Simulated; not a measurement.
NiSi2 (model structure, from the AlB2 type, P6/mmm, No. 191), treated with PBE-D3(BJ) (plane waves, PAW). The run warned that the geometry lies near a switch of the D3 term's C6 coefficients, which can move the relaxed cell.

Input:

Input:
```yaml
crystal:
  lattice:
    - [4.0071966055, 0.0, 0.0]
    - [-2.0035983028, 3.4703340583, 0.0]
    - [0.0, 0.0, 4.6533545641]
  atoms:
    - { symbol: Ni, position: [0.0, 0.0, 0.0], spin: 2.0 }
    - { symbol: Si, position: [0.3333333333, 0.6666666667, 0.5], spin: 0.0 }
    - { symbol: Si, position: [0.6666666667, 0.3333333333, 0.5], spin: 0.0 }
basis:
  ecutwfc: 520
  ecutrho_ratio: 4
  xc_grid: 2
kpoints:
  mp_grid: { grid: [18, 18, 12] }
hamiltonian:
  xc: pbe
  dispersion: d3bj
  pseudopotentials: { paw: { folder: ./paw }, kind: paw }
scf:
  occupations: { method: fermi_dirac, width: 0.05 }
output:
  forces: true
  stress: true
  eigenvalues: true
magnetization:
  spin_polarized: true
relax:
  f_tol: 0.004
  escape_saddle: false
  max_steps: 80
  cell: { stress_tol: 0.02, fix: [volume] }
```

The run printed, among other lines:

```
Relaxation: its limit of steps is 80 (relax.max_steps)
Crystal: 3 atoms, lattice volume = 64.711 Å³
Basis set: ecut = 520 eV, 1763 PW (Γ), exchange–correlation on 60×60×72 points (8 copies of the dense FFT grid, shifted against one another)
Bands: 18, of which v1, the nominal top of the filled ones, is band 13 counted from 1 (12 counted from 0)
Symmetry: 24 space group operations
Space group: P6/mmm (ITA 191), of the structure as read, at distance tolerance 4.0e-5 Å
k-points: 259 of 3888
Initial density: superposition of atomic densities (chi_scale 0.1, normalization cell)
Functional: x = pbe(κ = 0.804, μ = 0.2195149727645171), c = pbe(β = 0.06672455060314922)
spin=Collinear: Kerker preconditioning applied to the charge; magnetization (m = ρ↑ − ρ↓) channel mixes plain (no charge-response kernel on spin).
WARN: dispersion: an atom stands within reach of a switch of its C6 between two reference coordination numbers of its element …
SCF 1 converged in 16 iterations: F = -7109.870487 eV  dr2 = 5.20e-9
Crystal: 3 atoms, lattice volume = 64.711 Å³
Initial density: handed on by an earlier stage of this run
WARN: dispersion: an atom stands within reach of a switch of its C6 between two reference coordination numbers of its element …
SCF 2 converged in 10 iterations: F = -7109.880272 eV  dr2 = 5.86e-9
Crystal: 3 atoms, lattice volume = 64.711 Å³
Basis set: ecut = 520 eV, 1787 PW (Γ), exchange–correlation on 60×60×72 points (8 copies of the dense FFT grid, shifted against one another)
WARN: dispersion: an atom stands within reach of a switch of its C6 between two reference coordination numbers of its element …
SCF 3 converged in 8 iterations: F = -7109.880819 eV  dr2 = 3.01e-9
Crystal: 3 atoms, lattice volume = 64.711 Å³
WARN: dispersion: an atom stands within reach of a switch of its C6 between two reference coordination numbers of its element …
SCF 4 converged in 7 iterations: F = -7109.880821 eV  dr2 = 1.07e-10
Crystal: 3 atoms, lattice volume = 64.711 Å³
Basis set: ecut = 520 eV, 1787 PW (Γ), exchange–correlation on 64×64×72 points (8 copies of the dense FFT grid, shifted against one another)
WARN: dispersion: an atom stands within reach of a switch of its C6 between two reference coordination numbers of its element …
SCF 5 converged in 10 iterations: F = -7109.880838 eV  dr2 = 1.71e-12
SCF converged after 10 iterations
Magnetization: 0.0000 μB (13.0000 up, 13.0000 down)
Free energy (F): -7109.880838 eV
Internal energy: -7109.862513 eV  (E = F + TS)
E sigma→0 (E₀):  -7109.871675 eV
Fermi energy:    6.314545 eV
--- Forces (eV/Å), atoms counted from 1 ---
  atom   1  Ni    -0.00000000     0.00000000     0.00000000
  atom   2  Si     0.00000000    -0.00000000     0.00000000
  atom   3  Si    -0.00000000     0.00000000     0.00000000
--- Stress (GPa, compression-positive) ---
       -4.915089       0.000000      -0.000000
        0.000000      -4.915089       0.000000
       -0.000000       0.000000      -4.917577
  P = ⅓ Tr σ = -4.9159 GPa (-49.159 kbar)
```

The cell is one volume of an energy–volume scan, off the minimum.

The run is spin-polarised with parallel starting moments, which need not be the measured order.

Note: the starting moments vanished in the run, and other orders were not tried. Note: the cell keeps the symmetry of its start, so it can be a saddle point.

It cost around 4 core-minutes (rough) of CPU time.

A model structure was made by putting elements into a prototype or built by hand; it is no filed structure, need not be a known phase, and can be a saddle point held by its symmetry.
